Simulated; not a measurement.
**Element substitutions in Sn**

The parent structure is Sn in the diamond structure (space group Fd-3m, No. 227; a = 6.569 Å).

Each row replaces one element on all its sites; cell and atoms are relaxed.

Computed with r2SCAN (plane waves to 500 eV, PAW, no SOC), earlier PAW set.

```tsv
variant	lattice parameter a	band gap
base	6.569 Å	zero
Sn → Ni	5.026 Å	zero
Sn → W	5.791 Å	zero
Sn → Pb	6.953 Å	zero
Sn → Si	5.444 Å	0.78 eV
```

The magnetic state is the one reached from the starting moments; the real material's order can differ, and small cells can't hold many antiferromagnetic ones. Whether these cells are dynamically stable was not tested. As relaxed here, Ni and W are hypothetical phases, not in the database extracts checked. For Pb in this form, whether it has been made was not checked. Spin-polarised in the final run: Ni; the other runs are not. This is not the structure that Pb has at room temperature and ambient pressure.

The program is a quantum-chemistry and plane-wave code.
